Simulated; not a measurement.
# A computed series for BaTiO3: carrier doping

The parent structure is BaTiO3 (space group R3m, No. 160).

```
CELL_PARAMETERS angstrom
      2.84011     1.63974     2.33159
     -2.84011     1.63974     2.33159
      0.00000    -3.27947     2.33159
ATOMIC_POSITIONS crystal
  Ba 0.00127 0.00127 0.00127
  Ti 0.51469 0.51469 0.51469
  O  0.48822 0.97869 0.48822
  O  0.48822 0.48822 0.97869
  O  0.97869 0.48822 0.48822
```

Carriers are added at fixed cell with a uniform background; the Fermi–Dirac width is that of 300 K.

Method: Kohn–Sham DFT with the r2SCAN functional, run with PAW and 500 eV plane waves, spin-orbit coupling left out, earlier PAW set.

Notes on the quantities. Fermi level from band edge: Fermi level relative to the doped band's edge (positive inside the band; to 0.05 eV).

| change | Fermi level from band edge | largest internal atomic displacement | gap between the host's bands | gap character |
|---|---|---|---|---|
| undoped | – | – | 2.87 eV | indirect, T → Γ |
| electrons 3.0×10^21 cm⁻³ | +0.25 eV | 0.141 Å | 2.37 eV | indirect, T → Γ |
| electrons 5.0×10^21 cm⁻³ | +0.35 eV | 0.142 Å | 2.55 eV | indirect, T → Γ |
| electrons 1.0×10^22 cm⁻³ | +0.60 eV | 0.143 Å | 2.98 eV | indirect, T → Γ |
| electrons 2.0×10^22 cm⁻³ | +1.05 eV | 0.143 Å | 3.72 eV | direct at Γ |
| holes 3.0×10^21 cm⁻³ | +0.10 eV | 0.010 Å | 2.85 eV | indirect, T → Γ |
| holes 5.0×10^21 cm⁻³ | +0.15 eV | 0.018 Å | 2.85 eV | indirect, T → Γ |
| holes 1.0×10^22 cm⁻³ | +0.25 eV | 0.037 Å | 2.82 eV | indirect, T → Γ |
| holes 2.0×10^22 cm⁻³ | +0.35 eV | 0.116 Å | 2.63 eV | indirect, T → Γ |

Charged cell with a jellium background: band edges are those of the host's band count, energies are not comparable with the neutral cell, and many-body gap narrowing is missing. Whether these cells are dynamically stable was not tested. All final runs are without spin polarisation. This is not the structure that BaTiO3 has at room temperature and ambient pressure. k-point labels follow each cell's own Brillouin zone.
